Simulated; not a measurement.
Defect: interstitial H in cubic BaSnO3, charge state +1. Calculation: PBE, PAW (plane waves to 420 eV).

60-site cell at the relaxed PBE lattice, one k-point at (0.250, 0.250, 0.250), smearing 0.05 eV, spin-restricted, no finite-size correction. No zero-point or tunnelling terms. Spin-orbit coupling is left out. PBE gaps are too small, and in this host the defect's levels may merge with the bands. The host phase is not the lowest at 0 K, so the defect can set off distortions of the whole cell. The charge state is imposed; whether it is stable for some Fermi level was not computed. Sites that were not tried may lie lower.

Barriers: single points on a 2×2×2 k-point mesh shifted by half a step at the bands' geometries.

Relaxed starting cell (atoms counted from 1):

```xyz
61
Lattice="8.3519 0.0000 0.0000 0.0000 8.3519 0.0000 0.0000 0.0000 12.5279" Properties=species:S:1:pos:R:3 pbc="T T T"
Ba     0.0058    -0.1362    -0.0722
Ba     0.0072    -0.0289     4.2027
Ba     0.0088     0.0064     8.3446
Ba     0.0108     4.3210    -0.0932
Ba     0.0093     4.2137     4.2127
Ba     0.0068     4.1646     8.3444
Ba     4.1844    -0.0522    -0.0247
Ba     4.1844    -0.0363     4.2170
Ba     4.1840     0.0108     8.3499
Ba     4.1841     4.2214    -0.0137
Ba     4.1844     4.2188     4.2172
Ba     4.1834     4.1620     8.3515
Sn     2.1780     2.0851     2.1082
Sn     2.1014     2.0877     6.2714
Sn     2.0868     2.0878    10.4622
Sn     2.1026     6.2645     2.0963
Sn     2.0936     6.2652     6.2728
Sn     2.1091     6.2651    10.4151
Sn     6.1893     2.0830     2.1085
Sn     6.2672     2.0889     6.2709
Sn     6.2815     2.0887    10.4622
Sn     6.2662     6.2646     2.0963
Sn     6.2747     6.2646     6.2728
Sn     6.2590     6.2638    10.4151
O      1.9807     0.0073     2.0886
O      2.1373     0.0029     6.2532
O      2.1228    -0.0009    10.4691
O      2.2051     4.1665     2.1001
O      2.0560     4.1740     6.2717
O      2.0778     4.1775    10.4392
O      6.3875     0.0107     2.0904
O      6.2298     0.0018     6.2712
O      6.2454    -0.0020    10.4484
O      6.1648     4.1626     2.0997
O      6.3132     4.1754     6.2537
O      6.2911     4.1784    10.4600
O      0.0093     2.1811     2.0644
O      0.0076     2.0511     6.3498
O      0.0080     2.0665    10.2818
O      0.0063     6.1592     2.0674
O      0.0088     6.3009     6.2163
O      0.0084     6.2827    10.4725
O      4.1827     1.9551     1.9888
O      4.1849     2.1288     6.1519
O      4.1844     2.1105    10.6552
O      4.1860     6.3695     2.0951
O      4.1834     6.2253     6.2815
O      4.1838     6.2380    10.4077
O      1.8424     2.0984     0.0424
O      2.0188     2.0909     4.1614
O      2.2319     2.0789     8.3654
O      2.1242     6.2531    -0.0046
O      2.1114     6.2599     4.1796
O      2.0559     6.2782     8.3484
O      6.5262     2.0924     0.0420
O      6.3521     2.0846     4.1622
O      6.1377     2.0953     8.3655
O      6.2442     6.2642    -0.0044
O      6.2574     6.2692     4.1798
O      6.3129     6.2564     8.3481
H      0.0075     2.1184     1.0853
```
Cell charge +1.

End state 1 differs by these moves (Å; atoms that move under 0.08 Å are left out):

```tsv
atom	element	Δx	Δy	Δz
1	Ba	-0.08	0.00	0.09
4	Ba	-0.08	-0.01	0.09
13	Sn	-0.06	0.00	0.10
15	Sn	0.03	0.00	-0.13
19	Sn	0.10	0.01	-0.03
37	O	0.04	-0.03	-0.16
38	O	0.00	0.04	-0.08
39	O	0.04	-0.04	0.36
43	O	-0.01	0.07	0.11
44	O	0.01	-0.04	0.12
45	O	-0.01	0.04	-0.21
49	O	0.25	-0.02	-0.04
51	O	-0.18	0.03	-0.05
55	O	-0.34	0.00	-0.04
57	O	0.19	-0.02	0.01
61	H	1.11	-0.04	-1.08
```

Question: What forward and backward barriers to end state 1 does PBE, PAW give?

Answer: forward 0.28 eV, backward 0.28 eV; at the saddle point atom 61 has neighbours 2 O at 1.24; Sn at 2.11 Å. The saddle point's order was not checked.
